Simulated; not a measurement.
Take ZrO$_{2}$ (space group P4_2/nmc, No. 137) as the base.

```cif
data_O4Zr2
_chemical_formula_sum 'Zr2 O4'
_space_group_name_H-M_alt 'P 1'
_space_group_IT_number 1
_cell_length_a 3.62104
_cell_length_b 3.62104
_cell_length_c 5.28279
_cell_angle_alpha 90.000
_cell_angle_beta 90.000
_cell_angle_gamma 90.000
loop_
_space_group_symop_operation_xyz
  'x, y, z'
loop_
_atom_site_label
_atom_site_type_symbol
_atom_site_fract_x
_atom_site_fract_y
_atom_site_fract_z
_atom_site_occupancy
Zr1 Zr 0.00000 0.00000 0.00000 1
Zr2 Zr 0.50000 0.50000 0.50000 1
O1 O 0.00000 0.50000 0.19278 1
O2 O 0.00000 0.50000 0.69278 1
O3 O 0.50000 0.00000 0.30722 1
O4 O 0.50000 0.00000 0.80722 1
```

The other end (x = 1) is HfO2 (space group P4_2/nmc, No. 137): 11.40 Å³/atom, gap 4.67 eV; this end may not be an ambient phase.

The values are results of an electronic-structure code, PBE, PAW, cutoff 420 eV, no SOC, not measurements.

Hf replaces a fraction x of Zr; each row is one arrangement (x, atoms in the cell, starting space group or random), fully relaxed.

One change was made to it. Results:

The band gap rises by 0.397 eV, from 4.04 eV to 4.43 eV; the volume per atom shrinks by 0.109 Å³, from 11.54 Å³ to 11.44 Å³.

Which of these changes matches the shifts?
A. x(Hf) = 0.5, 12 atoms, Pmmn
B. x(Hf) = 0.75, 12 atoms, Pmm2
C. x(Hf) = 0.75, 12 atoms, P-4m2
D. x(Hf) = 0.25, 12 atoms, P-4m2

B, x(Hf) = 0.75, 12 atoms, Pmm2. For comparison, the band gap in the other runs: x(Hf) = 0.5, 12 atoms, Pmmn gives 4.19 eV; x(Hf) = 0.75, 12 atoms, P-4m2 gives 4.35 eV; x(Hf) = 0.25, 12 atoms, P-4m2 gives 4.12 eV.

Each cell is one ordered arrangement of few atoms, which overstates ordering effects compared with a random alloy. With Hf present, leaving out spin-orbit coupling can change the band edges. No phonon test of stability was made. This is not the structure that ZrO2 has at room temperature and ambient pressure. This is not the structure that HfO2 has at room temperature and ambient pressure.
